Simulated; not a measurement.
**By hand: energy of one form of SnS over another**

Consider the energy of one form of SnS over another. The value is E(A) − E(B), in meV per atom.

A: SnS (rock salt, Fm-3m), 2 atoms in the cell; this is a cell whose start was taken from, or built on, an entry of a structure database, and that this text hasn't matched to a measured one.
```yaml
crystal:
  lattice:
    - [0.00000, 2.88628, 2.88628]
    - [2.88628, 0.00000, 2.88628]
    - [2.88628, 2.88628, 0.00000]
  atoms:
    - { symbol: Sn, position: [0.50000, 0.50000, 0.50000] }
    - { symbol: S, position: [0.00000, 0.00000, 0.00000] }
```

B: SnS (Pnma), 8 atoms in the cell.
```
SnS
1.0
    0.00000     3.99871     0.00000
    0.00000     0.00000     4.26330
   11.14948     0.00000     0.00000
Sn S
4 4
Cartesian
  6.89402   0.99968   1.65182
  4.25547   2.99903   2.61147
  9.83021   2.99903   3.78347
  1.31927   0.99968   0.47983
  3.93558   0.99968   0.10754
  7.21390   2.99903   4.15576
  1.63916   2.99903   2.23919
  9.51032   0.99968   2.02411
```

The program with PAW potentials; structures come from PBE+D3(BJ) relaxations, nuclei static, no net charge. The program runs with its PAW set soft_1. Other levels take these structures. The lattices are those relaxed with PBE+D3(BJ), so at other levels the solids can be strained. A dispersion term (D3(BJ), or D4 for r2SCAN) was computed beside these levels and is taken off wherever the name lacks it. Spin-orbit coupling is left out. No phonons were computed, so the higher form may be unstable once its symmetry is let go.

Total energies of the cells in eV, at zero smearing width. They compare only within one column; the weights balance every element.

```csv
cell,atoms,weight,PBE
A: SnS (rock salt),2,+4,-6927.16257
B: SnS (Pnma),8,−1,-27708.96100
```

PBE: 4 × (-6927.16257) − (-27708.96100) = 0.311 eV; dividing by 8 atoms gives 39 meV/atom.

What follows from the PBE value: Against the thermal energy at 300 K, k_BT = 25.9 meV, the difference of 38.8 meV per atom is 1.5 k_BT. To turn the order at 1000 K, where k_BT = 86.2 meV, the higher one would need 0.45 k_B per atom more entropy.
